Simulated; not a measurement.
PBE against r2SCAN: GaCuSe2, uniaxial strain ε_xx = −5.24 %

Take GaCuSe$_{2}$ in the chalcopyrite structure (space group I-42d, No. 122; a = 5.6720 Å, c = 11.2632 Å) as the base. Axes: x, y, z lie along a, b, c of the conventional cell.

(Cell as relaxed with PBE.)

Levels (PAW, earlier PAW set): PBE (420 eV, no spin-orbit coupling); r2SCAN (500 eV, scalar-relativistic without spin-orbit coupling).

Each level relaxes its own structure.

```csv
base,PBE,r2SCAN
volume per atom,22.65 Å³,21.81 Å³
lattice parameter a,5.672 Å,5.608 Å
band gap,zero,0.57 eV
```

Now apply this change: uniaxial strain ε_xx = −5.24 %, all other strain components held at zero, atoms relaxed at fixed cell.

```csv
quantity,PBE,r2SCAN
"valence-band top at Γ (three highest levels, from the VBM)","0.00, -0.05, -0.16 eV","0.00, -0.04, -0.17 eV"
band gap,0.17 eV,0.79 eV
energy relative to the base (free energy F),+17 meV/atom,+19 meV/atom
"pressure (mean of the normal stresses, compression positive)",3.6 GPa,4.2 GPa
```

PBE's band gap lies 0.62 eV below r2SCAN's; PBE's energy relative to the base lies 1.8 meV/atom below r2SCAN's; PBE's pressure lies 0.6 GPa below r2SCAN's. Neither level is exact; r2SCAN is the comparison here, not a measurement.

Stability against distortions was not tested. The final runs are not spin-polarised. A zero or small gap of GaCuSe2 can be the functional's error rather than a property of the material.
